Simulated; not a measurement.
# A computed series for Ir: response to strain

Consider Ir in the fcc (Cu type) structure (space group Fm-3m, No. 225; relaxed with 0.1 eV smearing).

```
CELL_PARAMETERS angstrom
      0.00000     1.91555     1.91555
      1.91555     0.00000     1.91555
      1.91555     1.91555     0.00000
ATOMIC_POSITIONS crystal
  Ir 0.00000 0.00000 0.00000
```

Cartesian axes are those of the cell as printed.

Strains are applied to the cell and any free atomic positions relax; under biaxial strain the out-of-plane vector relaxes too.

All numbers come from DFT with PBEsol, PAW potentials and a 420 eV plane-wave cutoff, no spin-orbit coupling.

Candidates:
(a) biaxial strain −0.50 %, plane normal [001], relaxed out of plane
(b) biaxial strain +0.50 %, plane normal [001], relaxed out of plane
(c) biaxial strain +2.50 %, plane normal [001], relaxed out of plane
(d) biaxial strain −1.50 %, plane normal [001], relaxed out of plane
(e) biaxial strain +3.00 %, plane normal [001], relaxed out of plane

Order them by out-of-plane strain, highest first.

(d) biaxial strain −1.50 %, plane normal [001], relaxed out of plane (+1.22 %), (a) biaxial strain −0.50 %, plane normal [001], relaxed out of plane (+0.40 %), (b) biaxial strain +0.50 %, plane normal [001], relaxed out of plane (-0.40 %), (c) biaxial strain +2.50 %, plane normal [001], relaxed out of plane (-1.96 %), (e) biaxial strain +3.00 %, plane normal [001], relaxed out of plane (-2.35 %)

No phonon test of stability was made. The final runs are not spin-polarised.
